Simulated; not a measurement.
A geometry from early in the relaxation of the (111) surface of rutile SnO2 in its 1x1 cell (cut with top plane Sn, bottom plane Sn), relaxed from an ideal cut (the real face may reconstruct), outermost plane spacing 0.91 Å in the ideal cut, with 1 Sn a cell over the bulk's ratio.

Host crystal: rutile SnO2, with a band gap (PBE, scalar-relativistic without spin-orbit coupling).

```
CELL_PARAMETERS angstrom
      5.81303     0.00000     0.00000
      1.80411     5.52599     0.00000
      0.00000     0.00000    28.00000
ATOMIC_POSITIONS crystal
  Sn 0.76315 0.76315 0.29024
  O  0.36495 0.36495 0.32269
  O  0.83815 0.45131 0.33219
  O  0.45131 0.83815 0.33219
  Sn 0.14473 0.14473 0.33219
  O  0.92451 0.92451 0.34168
  Sn 0.52630 0.52630 0.37414
  O  0.12810 0.12810 0.40660
  O  0.60130 0.21446 0.41609
  O  0.21446 0.60130 0.41609
  Sn 0.90788 0.90788 0.41609
  O  0.68766 0.68766 0.42559
  Sn 0.28945 0.28945 0.45805
  O  0.89125 0.89125 0.49050
  O  0.36445 0.97761 0.50000
  O  0.97761 0.36445 0.50000
  Sn 0.67103 0.67103 0.50000
  O  0.45081 0.45081 0.50949
  Sn 0.05261 0.05260 0.54195
  O  0.65440 0.65440 0.57441
  O  0.12760 0.74076 0.58391
  O  0.74076 0.12760 0.58391
  Sn 0.43418 0.43418 0.58391
  O  0.21396 0.21396 0.59340
  Sn 0.81576 0.81576 0.62586
  O  0.41755 0.41755 0.65832
  O  0.89075 0.50391 0.66781
  O  0.50391 0.89075 0.66781
  Sn 0.19733 0.19733 0.66781
  O  0.97711 0.97711 0.67731
  Sn 0.57891 0.57891 0.70976
```

Slab: 31 atoms, O20Sn11, 11.7 Å thick at the start; k 5x5x1, smearing 0.025 eV, dipole-corrected; one frame; start symmetry kept, larger cells not searched; no spin, no spin-orbit, no U.

### Question
Which of the free atoms feel forces over three tenths of the largest in PBE, and what are they?

### Answer


```
atom  Fx (eV/Å)     Fy     Fz
----  ---------  -----  -----
Sn5        1.72   1.25   2.17
Sn29      -1.72  -1.25  -2.17
O2        -1.09  -0.79  -0.52
O30        1.09   0.79   0.52
Sn7       -1.15  -0.83  -0.06
Sn25       1.15   0.83   0.06
```
